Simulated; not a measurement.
Levels about the gap of amorphous IGZO (In₁₀Ga₁₀Zn₁₀O₄₀) (70 atoms in a cell of 951 Å³, 5.48 g/cm³; zone centre alone, so wide bands show as single levels with stretches between that a denser mesh fills), at the geometry that PBE relaxed, where it gives 0.0 GPa on a denser mesh. The participation number counts the atoms over which a state spreads; weights are charges in smoothed Voronoi cells. The levels come from a single point, so bond lengths are those of that geometry. Method of the levels: r2SCAN, scalar-relativistic without spin-orbit coupling. Sampling: the zone centre alone; Fermi-Dirac width 0.02 eV; no spin polarisation. At PBE the levels at the filled edge of the gap are localised (band-tail or defect states), and the nearest spread-out levels lie 0.9 eV apart at the zone centre.

The cell was made by melting and quenching with the CHGNet potential and then relaxed with DFT. O atoms were pushed apart under 1.9 Å during the dynamics, to hinder bonds among them. The hot cell started wider than the set density and was brought back towards it in steps. It is the lowest in DFT energy of 2 quenches. It is a model cell: composition and starting density were chosen by hand, and all elements were melted together. No dispersion term was used. A short ab initio anneal came between quench and relaxation. Its density started from a set value of 5.48 and ended at 5.48 g/cm³. The quench (nominally 170 K/ps over its main leg) was far faster than any real one, so the model tends to hold more defects than a real film. A cell of this size samples the disorder only roughly. The volume was held where the preparation left it, at a PBE pressure of 0.0 GPa. Stress components on the final sampling reach 0.9 GPa.

```tsv
E - E(highest filled), eV	filling	participation number	largest on	weight O	weight In	weight Zn	weight Ga
-0.48	filled	15.3	O, 3 neighbours	0.88	0.02	0.09	0.02
-0.45	filled	13.6	O, 3 neighbours	0.87	0.02	0.10	0.02
-0.40	filled	13.2	O, 3 neighbours	0.86	0.02	0.11	0.01
-0.35	filled	14.5	O, 3 neighbours	0.88	0.02	0.09	0.02
-0.30	filled	16.7	O, 3 neighbours	0.83	0.02	0.13	0.01
-0.27	filled	8.8	O, 3 neighbours	0.88	0.01	0.09	0.02
0.00	filled	8.3	O, 3 neighbours	0.79	0.02	0.18	0.01
1.07	empty	61.9	In, 4 neighbours	0.50	0.21	0.16	0.13
3.49	empty	25.6	In, 4 neighbours	0.57	0.28	0.11	0.05
3.68	empty	33.3	In, 6 neighbours	0.57	0.29	0.08	0.06
3.84	empty	40.6	In, 6 neighbours	0.56	0.23	0.13	0.07
4.13	empty	38.1	In, 5 neighbours	0.57	0.20	0.12	0.11
4.19	empty	48.3	Ga, 5 neighbours	0.55	0.15	0.18	0.13
4.28	empty	38.5	Ga, 4 neighbours	0.57	0.09	0.15	0.18
```

Most localised among these is the filled level at +0.00 eV, on a O atom, which has 3 neighbours (In 2.02 Å, In 2.08 Å, Zn 2.12 Å).
